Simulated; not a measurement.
Al vacancy + 3 H (wurtzite AlN host)

The numbers are results of PBE, PAW (plane waves to 420 eV), not measurements. Cell: 96 sites, 3×2×2; final energies on a 2×2×2 shifted mesh. Sites at the start: the Al site; 3 H on the vacancy's neighbours. Energies of charged states are corrected for periodic images (point charge plus alignment at distant sites). Dielectric constants: PBE linear response of the host. Host gap at this level: 4.03 eV. These values are not converged in cell size to better than tenths of an eV. The semilocal functional narrows the gap, so deep levels can fall outside it. Spin–orbit coupling is left out. Each state is the lowest found from its start.

Formation energies E_f are given with the Fermi level at the valence-band maximum. Chemical conditions: Al-rich (Δμ(Al) = 0.00 eV, Δμ(H) = -0.003 eV, bounded by AlH3 (R-3c); only phases computed here count, gases as isolated molecules at 0 K); N-rich (Δμ(Al) = -2.74 eV, Δμ(H) = -0.34 eV, bounded by NH3 molecule; only phases computed here count, gases as isolated molecules at 0 K). Reference phases: Al: fcc Al, H: H2 molecule in a box.

```csv
charge,moment (μB),largest move off a lattice site (Å),image correction with alignment (eV),"E_f, Al-rich (eV)","E_f, N-rich (eV)"
+1,1.0,0.26,0.10,2.21,0.47
0,not spin-polarised,0.14,0.00,2.34,0.60
```

Transition levels above the valence-band maximum: ε(+1/0) = 0.13 eV. On the lower envelope of the bound states, inside the gap: (+1/0) at 0.13 eV.

Flagged in the runs: a host whose relaxation on this sampling wasn't shown to rest, a strain field that reaches the edge of the cell.
